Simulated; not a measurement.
L1₂ (Cu3Au-type) Pt3Co: properties by level of theory

Reference values: magnetic moment 1.64 μB (measured, temperature not stated, Co site; as tabulated in Paudyal et al. (2004), arXiv:cond-mat/0312215).

```json
[
 {"level (code)": "rVV10", "lattice parameter a (Å)": "…", "bulk modulus (GPa)": "212", "magnetic moment (μB)": "…"},
 {"level (code)": "r²SCAN+rVV10", "lattice parameter a (Å)": "3.855", "bulk modulus (GPa)": "254", "magnetic moment (μB)": "2.27"},
 {"level (code)": "LC-ωPBE", "lattice parameter a (Å)": "3.856", "bulk modulus (GPa)": "…", "magnetic moment (μB)": "2.42"}
]
```

Task: What belongs in the gaps?

Result: 
- rVV10, lattice parameter a (Å): 3.922
- rVV10, magnetic moment (μB): 1.98
- LC-ωPBE, bulk modulus (GPa): 269

The program's density-functional and Hartree–Fock values are scalar-relativistic unless marked +SOC, with PAW data made under PBE.

Spin-polarised runs: rVV10 (parallel moments), r²SCAN+rVV10 (parallel moments), LC-ωPBE (parallel moments).
